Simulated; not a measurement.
## Hypothetical fluorite TeO2, thickness series

Consider TeO$_{2}$ in the fluorite structure (space group Fm-3m, No. 225; a = 5.324 Å; a hypothetical phase, not in the database extracts checked). Axes: x, y, z lie along the cube axes.

Free-standing slabs (3 atom(s) a layer) normal to [111] with 15 Å of vacuum; in-plane cell held at bulk, atoms relaxed with the slab's inversion symmetry kept. In slabs with an odd number of layers this pins the middle Te layer at the inversion centre, while other Te layers can move off-centre between their O layers, so odd and even slabs aren't relaxed alike.

All numbers come from PBEsol, PAW, 420 eV (no SOC).

Notes on the quantities. excess energy per area of both faces: slab less bulk energy over the cell's area. It is not simply twice a surface energy here, since it also holds the energy of the layers' distortion away from fluorite.

```csv
change,band gap,thickness between the outermost nuclei,excess energy per area of both faces,gap character
base,0.73 eV,–,–,–
1 layer,0.71 eV,1.42 Å,–,direct at M
2 layers,2.05 eV,3.94 Å,0.45 J/m²,"indirect, M–K (67 % along) → k = (0, 0.300, 0) in the run's primitive reciprocal basis"
3 layers,1.19 eV,7.21 Å,0.86 J/m²,"indirect, M → k = (0, 0.300, 0) in the run's primitive reciprocal basis"
4 layers,1.62 eV,10.20 Å,0.48 J/m²,"indirect, k = (0.200, -0.400, 0) in the run's primitive reciprocal basis → k = (0, 0.300, 0) in the run's primitive reciprocal basis"
5 layers,1.16 eV,13.27 Å,0.68 J/m²,"indirect, M → k = (0, 0.300, 0) in the run's primitive reciprocal basis"
6 layers,1.37 eV,16.40 Å,0.48 J/m²,"indirect, k = (0.200, -0.400, 0) in the run's primitive reciprocal basis → k = (0, 0.300, 0) in the run's primitive reciprocal basis"
```

The excess energy carries the mismatch between the slab's and the bulk's meshes. With Te present, leaving out spin-orbit coupling can change the band edges. Whether these cells are dynamically stable was not tested. k-point labels follow each cell's own Brillouin zone.
